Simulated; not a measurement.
V_Mo+Rh_Mo (bcc Mo host)

Method: PBE, PAW (plane waves to 420 eV). Cell and caveats: 54-site cell; 4×4×4 shifted k-points; start: the Mo site; Mo 2.74 Å away; not converged in cell size; the relaxation kept the symmetry of the starting site; relaxed from one start, so a lower configuration may exist.

Neighbours after relaxation, in Å: of the emptied site: Mo 2.69, Mo 2.69, Mo 2.69, Rh 2.70, Mo 2.71, Mo 2.72, Mo 2.72, Mo 2.72 (the shell may go on); of the Rh atom: Mo 2.75, Mo 2.75, Mo 2.75, Mo 2.77, Mo 2.77, Mo 2.77, Mo 2.78.

Formation energies E_f are those of the neutral cell. Chemical conditions: host crystal and elements as references (Δμ(Mo) = 0.00 eV, Δμ(Rh) = 0.00 eV; Rh taken from its element, since no compound that bounds it was computed at this level; only phases computed here count, gases as isolated molecules at 0 K). Reference phases: Mo: bcc Mo, Rh: fcc Rh.

The name describes the start; the neighbours show where the atoms ended.

| charge | moment (μB) | point group | largest move off a lattice site (Å) | E_f, host crystal and elements as references (eV) |
|---|---|---|---|---|
| 0 | not spin-polarised | C3v | 0.05 | 3.00 |

Point groups are those of the whole cell at tolerances of 0.03 and 0.1 Å ("near" where only the looser one holds); none is given for unsettled states.

All states together cost roughly 40 core-minutes.
